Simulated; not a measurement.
A structure of fluorite-type NiSi2 (0 0 1) on Si0.75Ge0.25, ordered (0 0 1) (film strained to the substrate, faces as cut) off equilibrium:

```yaml
crystal:
  lattice:
    - [5.53257, 0.00000, 0.06825]
    - [0.00000, 5.53278, -0.04653]
    - [2.21593, -2.55982, 26.68882]
  atoms:
    - { symbol: Ge, position: [0.91828, 0.08114, 0.11968] }
    - { symbol: Si, position: [0.41658, 0.58103, 0.12101] }
    - { symbol: Ge, position: [0.46572, 0.03207, 0.01925] }
    - { symbol: Si, position: [0.96479, 0.53123, 0.01653] }
    - { symbol: Si, position: [0.18825, 0.31926, 0.06913] }
    - { symbol: Si, position: [0.69245, 0.79241, 0.06950] }
    - { symbol: Ge, position: [0.81426, 0.19380, 0.32851] }
    - { symbol: Si, position: [0.31614, 0.69288, 0.32885] }
    - { symbol: Si, position: [0.64283, 0.36232, 0.17242] }
    - { symbol: Si, position: [0.14357, 0.85209, 0.17235] }
    - { symbol: Ge, position: [0.36701, 0.13550, 0.22465] }
    - { symbol: Si, position: [0.86801, 0.63515, 0.22406] }
    - { symbol: Si, position: [0.09251, 0.42051, 0.27650] }
    - { symbol: Si, position: [0.59324, 0.90445, 0.27632] }
    - { symbol: Ge, position: [0.70739, 0.31673, 0.53905] }
    - { symbol: Si, position: [0.20958, 0.81355, 0.53719] }
    - { symbol: Si, position: [0.54239, 0.48065, 0.38127] }
    - { symbol: Si, position: [0.04166, 0.96707, 0.38089] }
    - { symbol: Ge, position: [0.26248, 0.25583, 0.43352] }
    - { symbol: Si, position: [0.76374, 0.75625, 0.43341] }
    - { symbol: Si, position: [0.98761, 0.54176, 0.48553] }
    - { symbol: Si, position: [0.48898, 0.02824, 0.48581] }
    - { symbol: Ni, position: [0.81626, 0.16784, 0.78195] }
    - { symbol: Ni, position: [0.32064, 0.66017, 0.78092] }
    - { symbol: Ni, position: [0.38138, 0.12158, 0.68494] }
    - { symbol: Ni, position: [0.88232, 0.62440, 0.68354] }
    - { symbol: Ni, position: [0.72671, 0.27293, 0.96993] }
    - { symbol: Ni, position: [0.22327, 0.76561, 0.97038] }
    - { symbol: Ni, position: [0.26882, 0.21702, 0.87320] }
    - { symbol: Ni, position: [0.77275, 0.72512, 0.87393] }
    - { symbol: Si, position: [0.09651, 0.38679, 0.73040] }
    - { symbol: Si, position: [0.60205, 0.88681, 0.73071] }
    - { symbol: Si, position: [0.60596, 0.39914, 0.72983] }
    - { symbol: Si, position: [0.10292, 0.89819, 0.73051] }
    - { symbol: Si, position: [0.42235, 0.59197, 0.59000] }
    - { symbol: Si, position: [0.93620, 0.08061, 0.58899] }
    - { symbol: Si, position: [0.15706, 0.35509, 0.63952] }
    - { symbol: Si, position: [0.65698, 0.86032, 0.63943] }
    - { symbol: Si, position: [0.99881, 0.49508, 0.92475] }
    - { symbol: Si, position: [0.49703, 0.99487, 0.92427] }
    - { symbol: Si, position: [0.49746, 0.49620, 0.92503] }
    - { symbol: Si, position: [0.99846, 0.99648, 0.92614] }
    - { symbol: Si, position: [0.54769, 0.44182, 0.82853] }
    - { symbol: Si, position: [0.04958, 0.93837, 0.82694] }
    - { symbol: Si, position: [0.04119, 0.44646, 0.82804] }
    - { symbol: Si, position: [0.54177, 0.94365, 0.82778] }
```

The numbers are results of PBE (plane waves to 420 eV, PAW), not measurements. Spin–orbit coupling is left out; the runs are not spin-polarised. Its k-point mesh 5×5×1, Fermi–Dirac width 0.05 eV.

Q: What forces act on the atoms (eV/Å, in the order given), and what is the pressure?

A: 
```csv
atom,Fx,Fy,Fz
Ge1,-0.035,0.006,0.177
Si2,-0.008,0.024,0.145
Ge3,-0.046,0.030,0.779
Si4,-0.026,0.010,0.903
Si5,0.035,-0.140,-0.248
Si6,-0.027,0.165,-0.256
Ge7,0.005,0.001,0.042
Si8,-0.051,0.052,0.011
Si9,0.020,-0.050,0.030
Si10,-0.050,0.105,0.037
Ge11,-0.008,0.013,0.018
Si12,-0.018,0.025,0.014
Si13,0.013,-0.056,0.047
Si14,-0.016,0.127,0.063
Ge15,0.046,-0.031,-0.313
Si16,0.038,-0.055,-0.140
Si17,-0.016,-0.095,-0.003
Si18,0.035,0.076,0.001
Ge19,-0.022,-0.034,-0.027
Si20,-0.061,0.015,-0.043
Si21,-0.093,-0.202,0.040
Si22,0.064,0.029,-0.022
Ni23,0.134,0.041,-0.461
Ni24,0.083,0.196,-0.301
Ni25,-0.256,0.051,0.575
Ni26,-0.148,-0.026,0.732
Ni27,0.118,-0.117,-0.456
Ni28,0.178,-0.109,-0.532
Ni29,0.060,0.047,0.514
Ni30,0.067,-0.197,0.378
Si31,0.063,-0.007,0.138
Si32,-0.050,0.001,0.089
Si33,-0.077,-0.041,-0.333
Si34,-0.037,-0.005,-0.294
Si35,0.033,-0.092,0.151
Si36,-0.069,0.007,0.204
Si37,0.186,0.055,-0.860
Si38,0.124,0.016,-0.912
Si39,-0.062,0.017,-0.196
Si40,-0.026,0.048,0.117
Si41,-0.034,0.003,0.204
Si42,-0.057,0.041,0.163
Si43,0.027,0.004,-0.105
Si44,0.008,0.071,0.073
Si45,0.006,-0.040,-0.052
Si46,-0.047,0.020,-0.091
```

Pressure: 0.52 GPa.
